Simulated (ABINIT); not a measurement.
## A self-consistent single point of Sr3P2 (Pm-3m, 5 atoms in the cell) with ABINIT

Computed with PBEsol, norm-conserving pseudopotentials (PseudoDojo nc-sr-04 PBEsol standard) (plane waves; ABINIT 10.0.3).

Input:

```
# Sr3P2, PseudoDojo nc-sr-04 PBEsol standard
pp_dirpath "./"
pseudos "Sr.upf, P.upf"
acell 5.6700000000 5.6700000000 5.6700000000 Angstrom
rprim
         1.0000000000    0.0000000000    0.0000000000
         0.0000000000    1.0000000000    0.0000000000
         0.0000000000    0.0000000000    1.0000000000
natom 5
ntypat 2
znucl 38 15
typat 1 1 1 2 2
xcart
         0.0000000000    2.8350000000    2.8350000000
         2.8350000000    0.0000000000    2.8350000000
         2.8350000000    2.8350000000    0.0000000000
         0.0000000000    0.0000000000    0.0000000000
         2.8350000000    2.8350000000    2.8350000000
      Angstrom
ecut 68 Ry
occopt 3
tsmear 0.136 eV
nband 27
kptopt 1
ngkpt 6 6 6
nshiftk 1
shiftk 0 0 0
nstep 100
toldfe 1.0e-09
prtwf 0
prtden 0
enunit 2
```

Output (repeated stretches shortened):

```
 Symmetries : space group Pm -3 m (#221); Bravais cP (primitive cubic)

 -outvars: echo values of preprocessed input variables --------
            acell      1.0714747173E+01  1.0714747173E+01  1.0714747173E+01 Bohr
             ecut      3.40000000E+01 Hartree
           enunit           2
              ixc     -116133
         kptrlatt        6    0    0      0    6    0      0    0    6
          kptrlen      6.42884830E+01
            natom           5
            nband          27
            ngfft          60      60      60
             nkpt          20
            nstep         100
             nsym          48
           ntypat           2
           occopt           3
          spgroup         221
           toldfe      1.00000000E-09 Hartree
           tsmear      4.99790825E-03 Hartree
            typat      1  1  1  2  2
             xred      0.0000000000E+00  5.0000000000E-01  5.0000000000E-01
                       5.0000000000E-01  0.0000000000E+00  5.0000000000E-01
                       5.0000000000E-01  5.0000000000E-01  0.0000000000E+00
                       0.0000000000E+00  0.0000000000E+00  0.0000000000E+00
                       5.0000000000E-01  5.0000000000E-01  5.0000000000E-01
            znucl       38.00000   15.00000

== DATASET  1 ==================================================================

 Real(R)+Recip(G) space primitive vectors, cartesian coordinates (Bohr,Bohr^-1):
 R(1)= 10.7147472  0.0000000  0.0000000  G(1)=  0.0933293  0.0000000  0.0000000
 R(2)=  0.0000000 10.7147472  0.0000000  G(2)=  0.0000000  0.0933293  0.0000000
 R(3)=  0.0000000  0.0000000 10.7147472  G(3)=  0.0000000  0.0000000  0.0933293
 Unit cell volume ucvol=  1.2301152E+03 bohr^3
 Angles (23,13,12)=  9.00000000E+01  9.00000000E+01  9.00000000E+01 degrees

 getcut: wavevector=  0.0000  0.0000  0.0000  ngfft=  60  60  60
         ecut(hartree)=     34.000   => boxcut(ratio)=   2.13336

12 -116133 2 -1 1834                          pspcod,pspxc,lmax,lloc,mmax
     nproj     2     2     2

12 -116133 2 -1 1298                          pspcod,pspxc,lmax,lloc,mmax
     nproj     2     2     2

   2.08071821E+03                                ecore*ucvol(ha*bohr**3)

_setup2: Arith. and geom. avg. npw (full set) are   11648.616   11648.603

--- !BeginCycle
solver: {iscf: 7, nstep: 100, nline: 4, wfoptalg: 0, }
tolerances: {toldfe: 1.00E-09, }
...

     iter   Etot(hartree)      deltaE(h)  residm     vres2
 ETOT  1  -116.39948070626    -1.164E+02 3.665E-02 1.038E+03
 ETOT  2  -116.53304144271    -1.336E-01 8.416E-03 2.640E+02
 ETOT  3  -116.55826590013    -2.522E-02 5.664E-03 1.047E+01
 ETOT  4  -116.55927752722    -1.012E-03 2.254E-03 8.394E+00
 ETOT  5  -116.55970684873    -4.293E-04 6.899E-04 3.018E-01
 ETOT  6  -116.55972227126    -1.542E-05 1.658E-03 3.225E-03
 ETOT  7  -116.55972243563    -1.644E-07 3.929E-04 8.057E-05
 ETOT  8  -116.55972244136    -5.733E-09 4.965E-04 4.549E-06
 ETOT  9  -116.55972244168    -3.206E-10 2.007E-04 2.937E-07
 ETOT 10  -116.55972244170    -2.225E-11 3.627E-04 5.021E-09

 At SCF step   10, etot is converged :
  for the second time, diff in etot=  2.225E-11 < toldfe=  1.000E-09

 Cartesian components of stress tensor (hartree/bohr^3)
  sigma(1 1)=  4.40528656E-05  sigma(3 2)=  0.00000000E+00
  sigma(2 2)=  4.40528656E-05  sigma(3 1)=  0.00000000E+00
  sigma(3 3)=  4.40528656E-05  sigma(2 1)=  0.00000000E+00

 ----iterations are completed or convergence reached----

 reduced coordinates (array xred) for    5 atoms
       0.000000000000      0.500000000000      0.500000000000
       0.500000000000      0.000000000000      0.500000000000
       0.500000000000      0.500000000000      0.000000000000
       0.000000000000      0.000000000000      0.000000000000
       0.500000000000      0.500000000000      0.500000000000
 cartesian forces (eV/Angstrom) at end:
    1     -0.00000000000000    -0.00000000000000    -0.00000000000000
    2     -0.00000000000000    -0.00000000000000    -0.00000000000000
    3     -0.00000000000000    -0.00000000000000    -0.00000000000000
    4     -0.00000000000000    -0.00000000000000    -0.00000000000000
    5     -0.00000000000000    -0.00000000000000    -0.00000000000000
 frms,max,avg= 0.0000000E+00 0.0000000E+00   0.000E+00  0.000E+00  0.000E+00 e/A
 length scales= 10.714747173462 10.714747173462 10.714747173462 bohr
              =  5.670000000000  5.670000000000  5.670000000000 angstroms
 Fermi (or HOMO) energy (hartree) =   0.16220   Average Vxc (hartree)=  -0.30421
 Eigenvalues (hartree) for nkpt=  20  k points:
 kpt#   1, nband= 27, wtk=  0.00463, kpt=  0.0000  0.0000  0.0000 (reduced coord)
  -1.15024   -1.14889   -1.14889   -0.49578   -0.49578   -0.49578   -0.48996   -0.48996
  -0.48996   -0.48524   -0.48524   -0.48524   -0.19774   -0.14352    0.11436    0.11436
   0.11436    0.15250    0.15283    0.15283    0.15283    0.18662    0.18662    0.19342
   0.19342    0.19342    0.30698
      occupation numbers for kpt#   1
   2.00000    2.00000    2.00000    2.00000    2.00000    2.00000    2.00000    2.00000
   2.00000    2.00000    2.00000    2.00000    2.00000    2.00000    1.99986    1.99986
   1.99986    1.74861    1.73387    1.73387    1.73387    0.01497    0.01497    0.00386
   0.00386    0.00386    0.00000
 prteigrs : prtvol=0 or 1, do not print more k-points.

 Fermi (or HOMO) energy (eV) =   4.41361   Average Vxc (eV)=  -8.27802
 Eigenvalues (   eV  ) for nkpt=  20  k points:
 kpt#   1, nband= 27, wtk=  0.00463, kpt=  0.0000  0.0000  0.0000 (reduced coord)
 -31.29975  -31.26285  -31.26285  -13.49083  -13.49083  -13.49083  -13.33242  -13.33242
 -13.33242  -13.20393  -13.20393  -13.20393   -5.38079   -3.90535    3.11182    3.11182
   3.11182    4.14983    4.15873    4.15873    4.15873    5.07825    5.07825    5.26328
   5.26328    5.26328    8.35328
 prteigrs : prtvol=0 or 1, do not print more k-points.

--- !EnergyTerms
comment             : Components of total free energy in Hartree
kinetic             :  3.23590412741643E+01
hartree             :  2.29819053141438E+01
xc                  : -2.89347821886785E+01
Ewald energy        : -7.40194780386526E+01
psp_core            :  1.69148240251886E+00
local_psp           : -8.81091234422627E+01
non_local_psp       :  1.74717681922434E+01
internal            : -1.16559186486524E+02
'-kT*entropy'       : -5.35955178812735E-04
total_energy        : -1.16559722441702E+02
total_energy_eV     : -3.17175134997622E+03
band_energy         : -1.51503976351123E+01
...

-Cartesian components of stress tensor (GPa)         [Pressure= -1.2961E+00 GPa]
- sigma(1 1)=  1.29607984E+00  sigma(3 2)=  0.00000000E+00
- sigma(2 2)=  1.29607984E+00  sigma(3 1)=  0.00000000E+00
- sigma(3 3)=  1.29607984E+00  sigma(2 1)=  0.00000000E+00

 Calculation completed.
```

The run converged in 10 iterations.

The starting cell comes from a database of computed structures (which also holds hypothetical and non-ambient phases and stackings), without a prior relaxation at this level. The run gives no clean gap (levels at the Fermi energy touch, overlap or are partly filled at this smearing), which alone does not show that the compound is a metal.

Cost on one core of a shared machine: roughly 5 min.
